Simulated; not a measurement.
We look at the formation energy of the neutral V_Si in SiC (3C, zinc blende, F-43m). Reaction: 32 SiC (3C, zinc blende) → cell A + Si (diamond).

Cell A: a supercell of 64 sites of SiC (3C, zinc blende, F-43m) with one empty Si site amid 4 C; spin state with PBE: moments up on 3 and down on 1 atoms, net moment 2.0 μB a cell, k-point mesh 3×3×3.
```
CELL_PARAMETERS angstrom
      8.75945     0.00000     0.00000
      0.00000     8.75945     0.00000
      0.00000     0.00000     8.75945
ATOMIC_POSITIONS crystal
  Si 0.12600 0.37569 0.12476
  Si 0.37438 0.12829 0.12563
  Si 0.37526 0.37569 0.37402
  C  0.99919 0.00011 0.99954
  C  0.98715 0.26290 0.23628
  C  0.26115 0.98890 0.23886
  C  0.24994 0.25087 0.99954
  Si 0.12478 0.12528 0.87504
  Si 0.12340 0.37501 0.62496
  Si 0.37525 0.12406 0.62565
  Si 0.37500 0.37552 0.87485
  C  0.98716 0.98631 0.51284
  C  0.99959 0.25046 0.75049
  C  0.25000 0.00006 0.75059
  C  0.26372 0.26288 0.51284
  Si 0.12477 0.62507 0.37523
  Si 0.12178 0.87566 0.12563
  Si 0.37460 0.62568 0.12540
  Si 0.37438 0.87566 0.37823
  C  0.99960 0.50116 0.99931
  C  0.99920 0.74957 0.25006
  C  0.24999 0.50064 0.25002
  C  0.24982 0.75019 0.00014
  Si 0.12435 0.62537 0.87531
  Si 0.12599 0.87480 0.62564
  Si 0.37500 0.62490 0.62548
  Si 0.37460 0.87545 0.87563
  C  0.99958 0.50052 0.50043
  C  0.99960 0.74936 0.75111
  C  0.24997 0.50101 0.75096
  C  0.24994 0.74958 0.50081
  Si 0.62497 0.12527 0.37523
  Si 0.62515 0.37552 0.12499
  Si 0.87436 0.12406 0.12476
  Si 0.87503 0.37500 0.37660
  C  0.49984 0.00022 0.00015
  C  0.50047 0.25086 0.25006
  C  0.74941 0.00006 0.25001
  C  0.74888 0.25044 0.99931
  Si 0.62467 0.12570 0.87532
  Si 0.62460 0.37539 0.62533
  Si 0.87503 0.12662 0.62498
  Si 0.87467 0.37538 0.87540
  C  0.50047 0.00010 0.50082
  C  0.50068 0.25045 0.75111
  C  0.74904 0.00007 0.75097
  C  0.74952 0.25046 0.50042
  Si 0.62467 0.62536 0.37564
  Si 0.62437 0.87544 0.12540
  Si 0.87453 0.62489 0.12499
  Si 0.87436 0.87478 0.37401
  C  0.49971 0.50059 0.00030
  C  0.49985 0.75019 0.25018
  C  0.74903 0.50101 0.25003
  C  0.74947 0.75034 0.00030
  Si 0.62468 0.62537 0.87533
  Si 0.62515 0.87503 0.62548
  Si 0.87467 0.62544 0.62534
  Si 0.87453 0.87504 0.87486
  C  0.50068 0.50116 0.50040
  C  0.49971 0.75034 0.75055
  C  0.74967 0.50038 0.75033
  C  0.74889 0.74936 0.50040
```

Reference: Si (diamond, Fd-3m), 2 atoms in the cell, k-point mesh 10×10×10 on the run's own vectors. Conventional cell: a = b = c = 5.470 Å, α = β = γ = 90.00°.

Reference: SiC (3C, zinc blende, F-43m), 64 atoms in the cell, the relaxed perfect crystal repeated, atoms not moved again, k-point mesh 3×3×3 on the run's own vectors.

All numbers come from an electronic-structure code, plane waves with PAW, the program's default PAW set, cutoff 420 eV, 500 eV for r2SCAN. The structures are at rest with PBE, within the held lattices; other levels are single points on them. HSE06 runs on coarser k-point meshes, mended by the PBE difference between the two meshes. Neutral cells; Fermi-Dirac smearing of at most 0.05 eV in the solids, energies taken to zero width. The lattices are those relaxed with PBE, so at other levels the solids can be strained, which adds to the spread. Larger cells are relaxed from a start prepared with the learned potential CHGNet, on a coarser mesh till forces fall under 0.03 eV/Å, which some starts already meet. A dispersion term (D3(BJ), or D4 for r2SCAN) was computed beside these levels and is taken off wherever the name lacks it. Static lattices, no vibrational contributions. The structures are the rest points that the relaxations reached, not proven lowest. No search over spin orders was made beyond those shown. Values are for these cell sizes. Mesh and cell size may move defect energies by 0.1 eV or more. The value holds for the reservoirs listed; other chemical potentials shift it.

Problem. What value does r2SCAN give?

Solution. 7.57 eV, for 32 SiC (3C, zinc blende) → cell A + Si (diamond).

Problem. List the value at the remaining levels and say how far they part.

Solution. 
| Functional | value (eV) | less r2SCAN |
|---|---|---|
| HSE06 | 8.13 | 0.56 |

The levels shown span 0.56 eV, from r2SCAN (7.57) to HSE06 (8.13).
